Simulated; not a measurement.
**Energy of rock-salt AlN less that of wurtzite AlN, by level of theory**

No measured value is used here.

| level (code) | value (meV/atom) |
|---|---|
| LDA | 98 |
| PBE-D4 | 105 |
| rVV10 | 242 |
| r²SCAN-D4 | 145 |
| r²SCAN+rVV10 | 147 |

The rock-salt cell is cubic (Fm-3m) at every level. Each level is taken at its own relaxed cell. The program's density-functional and Hartree–Fock values are scalar-relativistic unless marked +SOC, with PAW data made under PBE.

Rock-salt AlN is the known high-pressure phase; wurtzite is the stable phase at ambient pressure.

The program is a first-principles code.
